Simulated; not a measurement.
Bader charge (e) of the atoms of the slab's upper half, from the top down, for a constructed model of the (110) surface of bcc V, a layer of Ti in place of the second plane (bottom of the slab: a bare face, its two planes held).

Level of theory: PBE (plane waves to 420 eV, PAW).

Set-up: 6 atoms, 10.7 Å thick at the start; mesh 15x15x1; 0.1 eV smearing; dipole correction on; 2 atoms held, the rest relaxed; start symmetry kept, larger cells not searched; no spin, no spin-orbit, no U. It is one candidate, not shown to be the stable structure of the face.

```csv
atom,depth (Å),Bader charge (e)
V6,0.00,-0.27
Ti5,2.18,0.44
V4,4.54,-0.18
```
